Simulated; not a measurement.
# Os under a change: tensor shear ε_xz = +0.86 %

The reference is Os in the hcp (Mg type) structure (space group P6_3/mmc, No. 194; a = 2.7543 Å, c = 4.3474 Å; relaxed with 0.1 eV smearing). Axes: x lies along a and z along c of the hexagonal cell.

It is then changed as follows: tensor shear ε_xz = +0.86 % (engineering shear γ = 0.0172), atoms relaxed at fixed cell.

All numbers come from PBE (PAW, scalar-relativistic without spin-orbit coupling). Γ-centred 24×24×13 mesh, Fermi–Dirac width 0.1 eV.

| quantity | base | changed | shift |
|---|---|---|---|
| volume per atom | 14.28 Å³ | 14.28 Å³ | 0.00 Å³ |
| space group | P6_3/mmc (No. 194) | C2/c (No. 15) | – |
| energy relative to the base (free energy F) | 0 meV/atom | +3.4 meV/atom | +3.4 meV/atom |
| band gap | zero | zero | – |
| stress (xx, yy, zz, yz, xz, xy; compression positive) | – | (0.1, 0.1, 0.2, 0.0, -4.4, 0.0) GPa | – |

Final structure:

```xyz
2
Lattice="2.7543 0.0000 0.0237 -1.3772 2.3853 -0.0118 0.0374 0.0000 4.3474" Properties=species:S:1:pos:R:3 pbc="T T T"
Os     1.4052     0.7946     3.2724
Os     0.0093     1.5907     1.0868
```

The cells carry an imposed strain or load. Whether these cells are dynamically stable was not tested. All final runs are without spin polarisation.
